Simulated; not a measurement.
```
Au
1.0
    2.93096     0.00000     0.00000
   -1.46548     2.53829     0.00000
    0.00000     0.00000    19.32974
Au
8
Cartesian
  0.00000   0.00000   0.00812
  0.00000   3.38439   2.42895
  0.00000   1.69219   4.84001
  0.00000   0.00000   7.25121
  0.00000   3.38439   9.66231
  0.00000   1.69219  12.07351
  0.00000   0.00000  14.48458
  0.00000   3.38439  16.90541
```

Method: PBE (plane waves to 420 eV, PAW). Scalar-relativistic, without spin–orbit coupling. Its k-point mesh 27×27×6, Fermi–Dirac width 0.1 eV.

Task: Which polytype is this, and how does it compare with the cubic form?

Result: Au 8H (hcccccch), stacking ACBACBAC, hexagonality 25 %, space group P-3m1 (a stacking that need not occur in nature); +1 meV/atom against 3C, layer spacing over a = 0.8244 (ideal 0.8165).
